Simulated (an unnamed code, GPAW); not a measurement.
A GPAW input for a self-consistent single point of ZnCu2SnS4 (I-4, 8 atoms in the cell) (DFT PBEsol, plane waves, GPAW PAW datasets PBEsol (made by gpaw-setup)):

```python
from ase import Atoms
from ase.units import GPa
from gpaw import GPAW, PW, FermiDirac

atoms = Atoms(['Zn', 'Cu', 'Cu', 'Sn', 'S', 'S', 'S', 'S'],
              cell=[[-2.713801, 2.713801, 5.428526],
                    [2.713801, -2.713801, 5.428526],
                    [2.713801, 2.713801, -5.428526]],
              scaled_positions=[[0.750000, 0.250000, 0.500000],
                                [0.000000, 0.000000, 0.000000],
                                [0.250000, 0.750000, 0.500000],
                                [0.500000, 0.500000, 0.000000],
                                [0.364320, 0.371240, 0.477580],
                                [0.628760, 0.106340, 0.993080],
                                [0.893660, 0.886740, 0.522420],
                                [0.113260, 0.635680, 0.006920]],
              pbc=True)

calc = GPAW(mode=PW(800),
            xc='PBEsol',
            kpts={'size': (4, 4, 4), 'gamma': True},
            occupations=FermiDirac(0.1),
            nbands=-14,
            convergence={'forces': 0.001},
            symmetry={'symmorphic': False, 'tolerance': 0.0005},
            maxiter=120,
            txt='-')

atoms.calc = calc

energy = atoms.get_potential_energy()
print('Energy (eV):', round(energy, 6))
forces = atoms.get_forces()
print('Forces (eV/Ang):')
print(forces.round(5))
stress = atoms.get_stress()
print('Stress (GPa, Voigt):', (stress / GPa).round(4))
```

Question: Write the same calculation as an input for the unnamed code.

Answer: This is the input that was run; spellings and numerical settings could be chosen otherwise.

Unnamed-code input:
```yaml
# ZnCu2SnS4
crystal:
  lattice:
    - [-2.713801, 2.713801, 5.428526]
    - [2.713801, -2.713801, 5.428526]
    - [2.713801, 2.713801, -5.428526]
  atoms:
    - { symbol: Zn, position: [0.750000, 0.250000, 0.500000] }
    - { symbol: Cu, position: [0.000000, 0.000000, 0.000000] }
    - { symbol: Cu, position: [0.250000, 0.750000, 0.500000] }
    - { symbol: Sn, position: [0.500000, 0.500000, 0.000000] }
    - { symbol: S, position: [0.364320, 0.371240, 0.477580] }
    - { symbol: S, position: [0.628760, 0.106340, 0.993080] }
    - { symbol: S, position: [0.893660, 0.886740, 0.522420] }
    - { symbol: S, position: [0.113260, 0.635680, 0.006920] }
kpoints:
  mp_grid: { grid: [4, 4, 4] }
hamiltonian:
  xc: pbesol
  pseudopotentials: { paw: { folder: ./paw }, kind: paw }
scf:
  occupations: { method: fermi_dirac, width: 0.1 }
output:
  forces: true
  eigenvalues: true
  stress: true
```

Basis settings and potentials, where a program has them, do not carry over. This input uses DFT, PBEsol, plane waves, PAW files made with PBE.

The starting cell comes from a database of computed structures (which also holds hypothetical and non-ambient phases and stackings), without a prior relaxation at this level. Its lattice was rescaled by a random factor within 2.5 % of one.
